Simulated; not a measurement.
# CuI: tensor shear ε_xy = +0.57 %

Take CuI in the zinc blende structure (space group F-43m, No. 216; a = 5.939 Å) as the base. Axes: x, y, z lie along the cube axes.

Modification: tensor shear ε_xy = +0.57 % (engineering shear γ = 0.0114), atoms relaxed at fixed cell.

The values are results of PBEsol (plane waves to 420 eV, PAW, spin-orbit coupling left out), not measurements. Γ-centred 10×10×10 mesh, Fermi–Dirac width 0.05 eV.

| quantity | base | changed | shift |
|---|---|---|---|
| volume per atom | 26.19 Å³ | 26.19 Å³ | 0.00 Å³ |
| space group | F-43m (No. 216) | Imm2 (No. 44) | – |
| shortest interatomic distance | 2.572 Å | 2.571 Å | -0.001 Å |
| energy relative to the base (free energy F) | 0 meV/atom | +0.3 meV/atom | +0.3 meV/atom |
| pressure (mean of the normal stresses, compression positive) | 0.00 GPa | 0.00 GPa | 0.00 GPa |
| band gap | 1.17 eV | 1.16 eV | -0.01 eV |
| gap character | direct at Γ | direct at Γ | – |
| valence-band top at Γ (three highest levels, from the VBM) | 0.00, 0.00, 0.00 eV | 0.00, -0.01, -0.02 eV | – |
| valley order (the lowest conduction-band minima on the path, energy above the VBM, named in the base's zone) | Γ 1.17 eV; L along ⟨111⟩ 2.11 eV; X along ⟨100⟩ 2.47 eV | Γ 1.16 eV; L along [1-11] 2.07 eV; L along [11-1] 2.14 eV; X along [001] 2.45 eV | – |
| stress (xx, yy, zz, yz, xz, xy; compression positive) | – | (0.00, 0.00, 0.00, 0.00, 0.00, -0.27) GPa | – |

Final structure:

```xyz
2
Lattice="0.0169 2.9697 2.9697 2.9697 0.0169 2.9697 2.9866 2.9866 0.0000" Properties=species:S:1:pos:R:3 pbc="T T T"
Cu     0.0000     0.0000     0.0078
I      1.4933     1.4933     1.4770
```

With I present, leaving out spin-orbit coupling can change the band edges. The cells carry an imposed strain or load. No phonon test of stability was made. The final runs are not spin-polarised. Labels are those of the standard path for the cell's own space group.

The program is a first-principles code.
